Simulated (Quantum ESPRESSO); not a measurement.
Input and output of a self-consistent single point for Te8MoW3 (P3m1, 12 atoms in the cell) (Quantum ESPRESSO)

Level of theory: PBEsol, GBRV 1.5 ultrasoft (PBESOL) pseudopotentials (plane waves; Quantum ESPRESSO).

Input as run:

```fortran
&control
  calculation = 'scf'
  prefix = 'run'
  outdir = './out'
  pseudo_dir = './'
  tprnfor = .true.
  tstress = .true.
/
&system
  ibrav = 4
  A = 3.55496981
  C = 40.12676000
  nat = 12
  ntyp = 3
  ecutwfc = 40
  ecutrho = 320
  occupations = 'fixed'
  nbnd = 56
/
&electrons
  conv_thr = 1e-10
  mixing_beta = 0.4
/
ATOMIC_SPECIES
Te   127.6000  te_pbesol_v1.uspp.F.UPF
Mo    95.9500  mo_pbesol_v1.uspp.F.UPF
W    183.8400  w_pbesol_v1.2.uspp.F.UPF
ATOMIC_POSITIONS angstrom
Te    1.77748490    1.02623139   13.12145052
Te    1.77748490    1.02623139   28.20028439
Te    0.00000000    0.00000000    1.95296941
Te    0.00000000    0.00000000   17.02979694
Te    0.00000000    0.00000000    5.58604626
Te    0.00000000    0.00000000   20.66247253
Te    1.77748490    1.02623139    9.49439268
Te    1.77748490    1.02623139   24.56801008
Mo    0.00000000    0.00000000   11.30731970
W     1.77748490    1.02623139    3.76870530
W     1.77748490    1.02623139   18.84553283
W     0.00000000    0.00000000   26.38494977
K_POINTS automatic
9 9 1  0 0 0
```

The program printed (abridged):

```
     G-vector sticks info
     --------------------
     sticks:   dense  smooth     PW     G-vecs:    dense   smooth      PW
     Sum        1003     499    151               286337   101579   16889

     bravais-lattice index     =            4
     lattice parameter (alat)  =       6.7179  a.u.
     unit-cell volume          =    2963.6926 (a.u.)^3
     number of atoms/cell      =           12
     number of atomic types    =            3
     number of electrons       =       104.00
     number of Kohn-Sham states=           56
     kinetic-energy cutoff     =      40.0000  Ry
     charge density cutoff     =     320.0000  Ry
     scf convergence threshold =      1.0E-10
     mixing beta               =       0.4000
     number of iterations used =            8  plain     mixing
     Exchange-correlation= SLA  PW   PSX  PSC
                           (   1   4  10   8   0   0   0)

     crystal axes: (cart. coord. in units of alat)
               a(1) = (   1.000000   0.000000   0.000000 )
               a(2) = (  -0.500000   0.866025   0.000000 )
               a(3) = (   0.000000   0.000000  11.287511 )

     reciprocal axes: (cart. coord. in units 2 pi/alat)
               b(1) = (  1.000000  0.577350 -0.000000 )
               b(2) = (  0.000000  1.154701  0.000000 )
               b(3) = (  0.000000 -0.000000  0.088593 )

     ./te_pbesol_v1.uspp.F.UPF
     Pseudo is Ultrasoft + core correction, Zval =  6.0
     Using radial grid of  891 points,  5 beta functions with:
     Q(r) pseudized with  6 coefficients,  rinner =    1.800   1.800   1.800
                                                       1.800   1.800

     ./mo_pbesol_v1.uspp.F.UPF
     Pseudo is Ultrasoft + core correction, Zval = 14.0
     Using radial grid of  889 points,  6 beta functions with:
     Q(r) pseudized with  6 coefficients,  rinner =    1.000   1.000   1.000
   [... lines left out ...]
                       cart. coord. in units 2pi/alat
        k(    1) = (   0.0000000   0.0000000   0.0000000), wk =   0.0246914
        k(    2) = (   0.0000000   0.1283001   0.0000000), wk =   0.1481481
        k(    3) = (   0.0000000   0.2566001   0.0000000), wk =   0.1481481
        k(    4) = (   0.0000000   0.3849002   0.0000000), wk =   0.1481481
        k(    5) = (   0.0000000   0.5132002   0.0000000), wk =   0.1481481
        k(    6) = (   0.1111111   0.1924501   0.0000000), wk =   0.1481481
        k(    7) = (   0.1111111   0.3207501   0.0000000), wk =   0.2962963
        k(    8) = (   0.1111111   0.4490502   0.0000000), wk =   0.2962963
        k(    9) = (   0.1111111   0.5773503   0.0000000), wk =   0.1481481
        k(   10) = (   0.2222222   0.3849002   0.0000000), wk =   0.1481481
        k(   11) = (   0.2222222   0.5132002   0.0000000), wk =   0.2962963
        k(   12) = (   0.3333333   0.5773503   0.0000000), wk =   0.0493827

     Dense  grid:   286337 G-vectors     FFT dimensions: (  40,  40, 432)

     Smooth grid:   101579 G-vectors     FFT dimensions: (  27,  27, 320)

     Initial potential from superposition of free atoms

     starting charge     103.6965, renormalised to     104.0000

     negative rho (up, down):  1.864E-01 0.000E+00
     Self-consistent Calculation

     iteration #  1     ecut=    40.00 Ry     beta= 0.40
     Davidson diagonalization with overlap
     ethr =  1.00E-02,  avg # of iterations =  2.0

     negative rho (up, down):  1.938E-01 0.000E+00

     total energy              =    -727.12709659 Ry
     estimated scf accuracy    <     159.64826969 Ry

     iteration #  2     ecut=    40.00 Ry     beta= 0.40
     Davidson diagonalization with overlap
     ethr =  1.00E-02,  avg # of iterations = 31.4

     negative rho (up, down):  1.866E-01 0.000E+00

     total energy              =    -690.79011747 Ry
     estimated scf accuracy    <   12824.26799690 Ry

     iteration #  3     ecut=    40.00 Ry     beta= 0.40
     Davidson diagonalization with overlap
     c_bands:  1 eigenvalues not converged
     c_bands:  1 eigenvalues not converged
     c_bands:  1 eigenvalues not converged
     c_bands:  1 eigenvalues not converged
     c_bands:  2 eigenvalues not converged
     c_bands:  1 eigenvalues not converged
     ethr =  1.00E-02,  avg # of iterations = 19.8

     negative rho (up, down):  1.869E-01 0.000E+00

     total energy              =    -804.73375356 Ry
     estimated scf accuracy    <    2900.97286355 Ry

   [... 41 blocks of this kind left out ...]

     iteration # 45     ecut=    40.00 Ry     beta= 0.40
     Davidson diagonalization with overlap
     ethr =  1.14E-13,  avg # of iterations =  2.2

     negative rho (up, down):  1.956E-01 0.000E+00

     total energy              =    -828.01092932 Ry
     estimated scf accuracy    <          1.1E-10 Ry

     iteration # 46     ecut=    40.00 Ry     beta= 0.40
     Davidson diagonalization with overlap
     ethr =  1.02E-13,  avg # of iterations =  2.1

     negative rho (up, down):  1.956E-01 0.000E+00
     End of self-consistent calculation

          k = 0.0000 0.0000 0.0000 ( 12669 PWs)   bands (ev):

   -68.5558 -68.5551 -68.5524 -55.3734 -32.7499 -32.7491 -32.7464 -32.7007
   -32.7007 -32.6997 -32.6997 -32.6968 -32.6968 -29.5395 -29.4245 -29.4245
    -7.6346  -7.6035  -7.5826  -7.3014  -6.5139  -6.4675  -6.4130  -6.3394
    -0.3926  -0.2407  -0.0645   0.3810   2.8162   3.1670   3.6234   3.6234
     3.6263   3.6263   3.6303   3.6303   3.6436   3.6504   3.6504   4.1467
     4.4185   4.4185   4.5318   4.5318   4.5392   4.5392   4.5404   4.5404
     4.6830   4.9948   5.1866   5.2913   8.2978   8.2978   8.4604   8.4634

          k = 0.0000 0.1283 0.0000 ( 12669 PWs)   bands (ev):

   -68.5554 -68.5547 -68.5521 -55.3724 -32.7477 -32.7469 -32.7442 -32.7120
   -32.7110 -32.7082 -32.7034 -32.7025 -32.6996 -29.5367 -29.4382 -29.4277
    -7.4584  -7.4274  -7.4065  -7.1362  -6.3960  -6.3511  -6.2987  -6.2259
    -0.1899  -0.0393   0.1366   0.5647   2.7039   2.9996   3.1485   3.1557
     3.1575   3.2662   3.3608   3.6137   3.7657   3.7707   3.7735   3.7862
     4.1990   4.2790   4.2888   4.2890   4.3836   4.4138   4.4738   4.6688
     4.7384   5.0272   5.1235   5.1822   7.7142   7.7360   7.8590   7.9148

   [... 10 blocks of this kind left out ...]

     highest occupied, lowest unoccupied level (ev):     5.4921    6.3757

!    total energy              =    -828.01092932 Ry
     estimated scf accuracy    <          3.1E-11 Ry

     The total energy is the sum of the following terms:
     one-electron contribution =   -3485.32997829 Ry
     hartree contribution      =    1764.41417821 Ry
     xc contribution           =    -257.16961974 Ry
     ewald contribution        =    1150.07449049 Ry

     convergence has been achieved in  46 iterations

     negative rho (up, down):  1.956E-01 0.000E+00

     Forces acting on atoms (cartesian axes, Ry/au):

     atom    1 type  1   force =     0.00000000    0.00000000   -0.01065520
     atom    2 type  1   force =     0.00000000    0.00000000   -0.01083509
     atom    3 type  1   force =     0.00000000   -0.00000000    0.01104794
     atom    4 type  1   force =     0.00000000    0.00000000    0.00771718
     atom    5 type  1   force =     0.00000000   -0.00000000   -0.00837366
     atom    6 type  1   force =     0.00000000   -0.00000000   -0.00829650
     atom    7 type  1   force =     0.00000000    0.00000000    0.01016542
     atom    8 type  1   force =     0.00000000    0.00000000    0.00822867
     atom    9 type  2   force =     0.00000000   -0.00000000    0.00049112
     atom   10 type  3   force =     0.00000000    0.00000000    0.00009960
     atom   11 type  3   force =     0.00000000    0.00000000    0.00056835
     atom   12 type  3   force =     0.00000000    0.00000000   -0.00015784

     Total force =     0.026891     Total SCF correction =     0.000028

     negative rho (up, down):  1.956E-01 0.000E+00
          total   stress  (Ry/bohr**3)                   (kbar)     P=      -23.73
  -0.00016450   0.00000000   0.00000000          -24.20        0.00        0.00
   0.00000000  -0.00016450   0.00000000            0.00      -24.20        0.00
   0.00000000   0.00000000  -0.00015503            0.00        0.00      -22.81

   JOB DONE.
```

The run converged in 46 iterations.

The starting cell comes from a database of computed structures (which also holds hypothetical and non-ambient phases and stackings), without a prior relaxation at this level. It is a slab of four telluride layers (one of Mo, three of W) with vacuum along c, not a bulk crystal, so the printed stress and pressure are averaged over the vacuum too and aren't those of a bulk solid. Spin-orbit coupling is off.

Cost on one core of a shared machine: roughly 30 min.
